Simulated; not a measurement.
Quick settings and what they miss: FeCo (Pm-3m, 2 atoms in the cell)

Self-consistent single point.

```xyz
2
Lattice="2.8765 0.0000 0.0000 0.0000 2.8765 0.0000 0.0000 0.0000 2.8765" Properties=species:S:1:pos:R:3 pbc="T T T"
Fe     0.0000     0.0000     0.0000
Co     1.4383     1.4383     1.4383
```
Moments meant for the start (each program seeds them in its own way; μB, in the order of the atoms Fe Co): 4.0 3.0.

Level of theory: PBEsol, default PAW files made with PBE (plane waves).

Base settings: basis.ecutwfc = 420 eV; kpoints.mp_grid.grid = 8 8 8; hamiltonian.xc = pbesol; hamiltonian.pseudopotentials = {kind: paw} (the program's default PAW files); magnetization.spin_polarized = true; scf.occupations.method = cold; scf.occupations.width = 0.2 eV.

Tight run (finer mesh or higher cutoff; not a proven limit): basis.ecutwfc: 420 eV → 590 eV; kpoints.mp_grid.grid: 8 8 8 → 11 11 11; scf.convergence.dr2_threshold: default (1e-07 eV) → 1e-09 eV. It gave Fermi level (on the code's own zero) 17.49 eV; pressure -14.73 GPa; size of the cell's spin moment 4.55 μB.

Quick runs, as changes from the base:
- A: the base itself
- B: basis.ecutwfc: 420 eV → 250 eV; kpoints.mp_grid.grid: 8 8 8 → 3 3 3; scf.occupations.method: cold → gaussian; kpoints.mp_grid.shift: default → 0.5 0.5 0.5
- C: basis.ecutwfc: 420 eV → 335 eV; kpoints.mp_grid.grid: 8 8 8 → 6 6 6; scf.occupations.width: 0.2 eV → 0.136 eV; scf.convergence.dr2_threshold: default (1e-07 eV) → 0.0001 eV

Energies are extrapolated to zero smearing width, which holds to low order in the width alone.

The count of work is k-points × plane waves × bands × iterations; it is no time. 

Pressures in the table are the program's without its Pulay estimate, at a fixed set of plane waves; the tight run's value above holds the estimate.

The starting cell comes from a database of computed structures (which also holds hypothetical and non-ambient phases and stackings), without a prior relaxation at this level. Its lattice was rescaled by a random factor within 2.5 % of one. The magnetic order is the one reached from the typed start; others were not searched systematically. In the base run, with a pressure of about -14 GPa the cell is away from its equilibrium volume at this level.

```csv
run,energy less tight (meV/atom),pressure less tight (GPa),size of the net moment less tight (μB/atom),count of work / tight
A,-0.8,0.58,0.05,0.34
B,3434.0,-250.92,0.21,0.012
C,96.3,-12.52,0.11,0.099
```

Among the runs at the tight run's level, the energy misses run from 0.8 to 3434.0 meV/atom.

Left out of this page: 3 runs of the series outside the window shown, repeating another row's setting, or not comparable.

Keys are those of the program.
